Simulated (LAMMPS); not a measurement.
Consider Cu (fcc), 4000 atoms, at 1630 K and 0 GPa, heated as the crystal in molecular dynamics.

Model: classical MD, pair style eam/alloy, file Cu_mishin1.eam.alloy; code LAMMPS. After a constant-pressure run at 0 GPa, diffusion and structure are taken at its mean volume, held fixed, where the pressure is 1.8 GPa.

### Question
What does the simulation give for the state found, the self-diffusion coefficient of Cu (not corrected for cell size), the most common Cu-Cu-Cu angle, the first peak of g(r)?

### Answer
state found: liquid; self-diffusion coefficient of Cu (not corrected for cell size): (4.9 ± 0.1) × 10^-5 cm²/s; most common Cu-Cu-Cu angle: at the 3° bin centred on 55.5°, after smoothing over three bins (mean of all 96°); first peak of g(r): 2.47 Å, height 2.7.

Caution: the crystal was still turning into the liquid during the constant-pressure run, so its mean volume is too small for the liquid at 0 GPa. The diffusion coefficient and structure are those of a somewhat compressed liquid.
